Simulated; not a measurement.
Start of a relaxation of (BeTe)1/(CdS)17 zinc blende (110) superlattice on CdS (CdS held in this type, which need not be the stable form):

```yaml
crystal:
  lattice:
    - [4.19022, 0.00000, 0.00000]
    - [0.00000, 5.92528, 0.00000]
    - [0.00000, 0.00000, 37.54406]
  atoms:
    - { symbol: Be, position: [0.00000, 0.00000, 0.00000] }
    - { symbol: Te, position: [0.50000, 0.25000, 0.00000] }
    - { symbol: Cd, position: [0.50000, 0.50000, 0.05357] }
    - { symbol: S, position: [0.00000, 0.75000, 0.05357] }
    - { symbol: Cd, position: [0.00000, 0.00000, 0.10937] }
    - { symbol: S, position: [0.50000, 0.25000, 0.10937] }
    - { symbol: Cd, position: [0.50000, 0.50000, 0.16518] }
    - { symbol: S, position: [0.00000, 0.75000, 0.16518] }
    - { symbol: Cd, position: [0.00000, 0.00000, 0.22098] }
    - { symbol: S, position: [0.50000, 0.25000, 0.22098] }
    - { symbol: Cd, position: [0.50000, 0.50000, 0.27678] }
    - { symbol: S, position: [0.00000, 0.75000, 0.27678] }
    - { symbol: Cd, position: [0.00000, 0.00000, 0.33259] }
    - { symbol: S, position: [0.50000, 0.25000, 0.33259] }
    - { symbol: Cd, position: [0.50000, 0.50000, 0.38839] }
    - { symbol: S, position: [0.00000, 0.75000, 0.38839] }
    - { symbol: Cd, position: [0.00000, 0.00000, 0.44420] }
    - { symbol: S, position: [0.50000, 0.25000, 0.44420] }
    - { symbol: Cd, position: [0.50000, 0.50000, 0.50000] }
    - { symbol: S, position: [0.00000, 0.75000, 0.50000] }
    - { symbol: Cd, position: [0.00000, 0.00000, 0.55580] }
    - { symbol: S, position: [0.50000, 0.25000, 0.55580] }
    - { symbol: Cd, position: [0.50000, 0.50000, 0.61161] }
    - { symbol: S, position: [0.00000, 0.75000, 0.61161] }
    - { symbol: Cd, position: [0.00000, 0.00000, 0.66741] }
    - { symbol: S, position: [0.50000, 0.25000, 0.66741] }
    - { symbol: Cd, position: [0.50000, 0.50000, 0.72322] }
    - { symbol: S, position: [0.00000, 0.75000, 0.72322] }
    - { symbol: Cd, position: [0.00000, 0.00000, 0.77902] }
    - { symbol: S, position: [0.50000, 0.25000, 0.77902] }
    - { symbol: Cd, position: [0.50000, 0.50000, 0.83482] }
    - { symbol: S, position: [0.00000, 0.75000, 0.83482] }
    - { symbol: Cd, position: [0.00000, 0.00000, 0.89063] }
    - { symbol: S, position: [0.50000, 0.25000, 0.89063] }
    - { symbol: Cd, position: [0.50000, 0.50000, 0.94643] }
    - { symbol: S, position: [0.00000, 0.75000, 0.94643] }
```

Level of theory: PBE (plane waves to 420 eV, PAW). Spin–orbit coupling is left out. Its k-point mesh 6×4×1, Fermi–Dirac width 0.01 eV.

Held fixed: cell quantities a, b, angles; free forces relaxed under 0.02 eV/Å.

### Question
What does it relax into, and how much energy is released?

### Answer
The energy falls by 1.464 eV, and the end has space group Pmm2, which the start had and the run cannot lower.

```yaml
crystal:
  lattice:
    - [4.19022, 0.00000, 0.00000]
    - [0.00000, 5.92528, 0.00000]
    - [0.00000, 0.00000, 37.40448]
  atoms:
    - { symbol: Be, position: [0.00000, 0.93257, 0.00000] }
    - { symbol: Te, position: [0.50000, 0.16540, 0.00000] }
    - { symbol: Cd, position: [0.50000, 0.49881, 0.05334] }
    - { symbol: S, position: [0.00000, 0.75263, 0.04878] }
    - { symbol: Cd, position: [0.00000, 0.00481, 0.10581] }
    - { symbol: S, position: [0.50000, 0.25329, 0.10966] }
    - { symbol: Cd, position: [0.50000, 0.50701, 0.16504] }
    - { symbol: S, position: [0.00000, 0.75681, 0.16273] }
    - { symbol: Cd, position: [0.00000, 0.00444, 0.21915] }
    - { symbol: S, position: [0.50000, 0.25443, 0.22042] }
    - { symbol: Cd, position: [0.50000, 0.50550, 0.27626] }
    - { symbol: S, position: [0.00000, 0.75561, 0.27553] }
    - { symbol: Cd, position: [0.00000, 0.00454, 0.33169] }
    - { symbol: S, position: [0.50000, 0.25465, 0.33207] }
    - { symbol: Cd, position: [0.50000, 0.50482, 0.38804] }
    - { symbol: S, position: [0.00000, 0.75495, 0.38783] }
    - { symbol: Cd, position: [0.00000, 0.00445, 0.44392] }
    - { symbol: S, position: [0.50000, 0.25458, 0.44400] }
    - { symbol: Cd, position: [0.50000, 0.50461, 0.50000] }
    - { symbol: S, position: [0.00000, 0.75475, 0.50000] }
    - { symbol: Cd, position: [0.00000, 0.00445, 0.55608] }
    - { symbol: S, position: [0.50000, 0.25458, 0.55600] }
    - { symbol: Cd, position: [0.50000, 0.50482, 0.61196] }
    - { symbol: S, position: [0.00000, 0.75495, 0.61217] }
    - { symbol: Cd, position: [0.00000, 0.00454, 0.66831] }
    - { symbol: S, position: [0.50000, 0.25465, 0.66793] }
    - { symbol: Cd, position: [0.50000, 0.50550, 0.72374] }
    - { symbol: S, position: [0.00000, 0.75561, 0.72447] }
    - { symbol: Cd, position: [0.00000, 0.00444, 0.78085] }
    - { symbol: S, position: [0.50000, 0.25443, 0.77958] }
    - { symbol: Cd, position: [0.50000, 0.50701, 0.83496] }
    - { symbol: S, position: [0.00000, 0.75681, 0.83727] }
    - { symbol: Cd, position: [0.00000, 0.00481, 0.89419] }
    - { symbol: S, position: [0.50000, 0.25329, 0.89034] }
    - { symbol: Cd, position: [0.50000, 0.49881, 0.94666] }
    - { symbol: S, position: [0.00000, 0.75263, 0.95122] }
```
